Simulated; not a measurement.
# Effect of x(Zr) = 0.25, 4 atoms, P4/mmm on Nb

Start from Nb in the bcc (W type) structure (space group Im-3m, No. 229; a = 3.3096 Å).

The other end (x = 1) is Zr in the bcc (W type) structure (space group Im-3m, No. 229; a model cell): 22.81 Å³/atom, gap zero; this end may not be an ambient phase.

Modification: Zr replaces 25.0 % of the Nb, ordered in a cell of 4 atoms (starting symmetry P4/mmm) and fully relaxed.

Computed with PBE, scalar-relativistic without spin-orbit coupling. Γ-centred 14×14×7 mesh, Fermi–Dirac width 0.05 eV, for the changed cell.

The volume per atom grows by 1.207 Å³ to 19.33 Å³ and the density drops by 0.57 g/cm³, from 8.51 g/cm³ to 7.94 g/cm³. The shortest interatomic distance drops by 0.025 Å, from 2.866 Å to 2.841 Å and the band gap is still zero. The mixing energy comes out as +0.03 eV/atom (to 0.01 eV only: unlike meshes or grids) and the deviation of the volume from the linear (Vegard-type) interpolation is +0.2 %.

Final structure:

```
CELL_PARAMETERS angstrom
      3.34305     0.00000     0.00000
      0.00000     3.34305     0.00000
      0.00000     0.00000     6.91960
ATOMIC_POSITIONS crystal
  Nb 0.00000 0.00000 0.00000
  Nb 0.50000 0.50000 0.77227
  Zr 0.00000 0.00000 0.50000
  Nb 0.50000 0.50000 0.22773
```

These are small ordered cells, not random alloys; other orderings at the same x differ. Whether these cells are dynamically stable was not tested. All final runs are without spin polarisation. An odd electron count without spin: ZrNb3. ZrNb3 has a high density of states at the Fermi level and may be magnetic at this level. This is not the structure that Zr has at room temperature and ambient pressure.
